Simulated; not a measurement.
Starting structure for the (111) surface of germanium, Si on all atoms bonded under the surface atoms, H on every dangling bond (Si under the top surface only; bottom of the slab: Ge with H on every dangling bond, free).

```
CELL_PARAMETERS angstrom
      8.14587     0.00000     0.00000
     -4.07294     7.05453     0.00000
      0.00000     0.00000    30.00000
ATOMIC_POSITIONS crystal
  Ge 0.50000 0.00000 0.31987
  Ge 0.50000 0.50000 0.31987
  Ge 0.00000 0.00000 0.31987
  Ge 0.00000 0.50000 0.31987
  Ge 0.16667 0.83333 0.34758
  Ge 0.16667 0.33333 0.34758
  Ge 0.66667 0.83333 0.34758
  Ge 0.66667 0.33333 0.34758
  Ge 0.66667 0.83333 0.43072
  Ge 0.66667 0.33333 0.43072
  Ge 0.16667 0.83333 0.43072
  Ge 0.16667 0.33333 0.43072
  Ge 0.33333 0.66667 0.45843
  Ge 0.33333 0.16667 0.45843
  Ge 0.83333 0.66667 0.45843
  Ge 0.83333 0.16667 0.45843
  Ge 0.83333 0.66667 0.54157
  Ge 0.83333 0.16667 0.54157
  Ge 0.33333 0.66667 0.54157
  Ge 0.33333 0.16667 0.54157
  Ge 0.50000 0.50000 0.56928
  Ge 0.50000 0.00000 0.56928
  Ge 0.00000 0.50000 0.56928
  Ge 0.00000 0.00000 0.56928
  Si 0.00000 0.50000 0.65242
  Si 0.00000 0.00000 0.65242
  Si 0.50000 0.50000 0.65242
  Si 0.50000 0.00000 0.65242
  Ge 0.66667 0.33333 0.68013
  Ge 0.66667 0.83333 0.68013
  Ge 0.16667 0.33333 0.68013
  Ge 0.16667 0.83333 0.68013
  H  0.50000 0.00000 0.26753
  H  0.50000 0.50000 0.26753
  H  0.00000 0.00000 0.26753
  H  0.00000 0.50000 0.26753
  H  0.66667 0.33333 0.73247
  H  0.66667 0.83333 0.73247
  H  0.16667 0.33333 0.73247
  H  0.16667 0.83333 0.73247
```

Computed with PBE (plane waves to 420 eV, PAW).

Slab: 40 atoms, 13.9 Å thick at the start with caps and adatoms (thin: gaps and levels are the slab's own); k 4x4x1, smearing 0.025 eV, dipole-corrected; 8 atoms held, the rest relaxed; symmetry of the start imposed; no spin, no spin-orbit, no U. Held atoms (counted from 1): 13, 14, 15, 16, 17, 18, 19, 20.

Question: Which atoms move most when this structure relaxes, how far, and what energy is gained?

Answer: the energy falls by 0.26 eV. In PBE it lies 0.13 eV a 1x1 cell over the lowest computed structure of the same composition (Si on all surface atoms, H on every dangling bond). Moves over a fifth of the largest (Å, atoms counted from 1):

```tsv
atom	Δx	Δy	Δz
H37	0.00	0.00	-0.18
H38	0.00	0.00	-0.18
H39	0.00	0.00	-0.18
H40	0.00	0.00	-0.18
Ge29	0.00	0.00	-0.17
Ge30	0.00	0.00	-0.17
Ge31	0.00	0.00	-0.17
Ge32	0.00	0.00	-0.17
Si25	0.00	0.00	-0.07
Si26	0.00	0.00	-0.07
Si27	0.00	0.00	-0.07
Si28	0.00	0.00	-0.07
H33	0.00	0.00	0.07
H34	0.00	0.00	0.07
H35	0.00	0.00	0.07
H36	0.00	0.00	0.07
Ge1	0.00	0.00	0.06
Ge2	0.00	0.00	0.06
Ge3	0.00	0.00	0.06
Ge4	0.00	0.00	0.06
```

Path of the relaxation:

```csv
step,E − E_final (eV),largest force component (eV/Å)
1,0.260,0.506
2,0.057,0.415
3,0.002,0.104
4,0.000,0.009
5,0.000,0.009
```
